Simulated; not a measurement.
Effect of uniaxial strain ε_xx = +3.00 % on Zr

Start from Zr in the hcp (Mg type) structure (space group P6_3/mmc, No. 194; a = 3.2304 Å, c = 5.1788 Å; relaxed with 0.1 eV smearing). Axes: x lies along a and z along c of the hexagonal cell.

Perturbation: uniaxial strain ε_xx = +3.00 %, all other strain components held at zero, atoms relaxed at fixed cell.

Calculations: plane-wave PAW DFT at the PBE level (unnamed code 420 eV), spin-orbit coupling left out. k-mesh 21×21×11 (Γ-centred); smearing 0.1 eV (Fermi–Dirac).

* **Volume per atom**: 24.10 Å³ (base 23.40 Å³)
* **Space group**: Cmcm (No. 63) (base P6_3/mmc (No. 194))
* **Shortest interatomic distance**: 3.199 Å (base 3.191 Å)
* **Energy relative to the base (free energy F)**: +8.4 meV/atom
* **Pressure (mean of the normal stresses, compression positive)**: -2.6 GPa (base 0.0 GPa)
* **Band gap**: zero (base zero)
* **Largest internal atomic displacement**: 0.029 Å
* **Stress (xx, yy, zz, yz, xz, xy; compression positive)**: (-3.7, -2.1, -2.0, 0.0, 0.0, 0.0) GPa

Final structure:

```yaml
crystal:
  lattice:
    - [3.32732, 0.00000, 0.00000]
    - [-1.66366, 2.79762, 0.00000]
    - [0.00000, 0.00000, 5.17879]
  atoms:
    - { symbol: Zr, position: [0.67192, 0.34384, 0.75000] }
    - { symbol: Zr, position: [0.32808, 0.65616, 0.25000] }
```

Cost of the whole job for the changed cell (relaxation, final SCF and bands): very roughly 100 core-seconds.

Stability against distortions was not tested. The final runs are not spin-polarised.
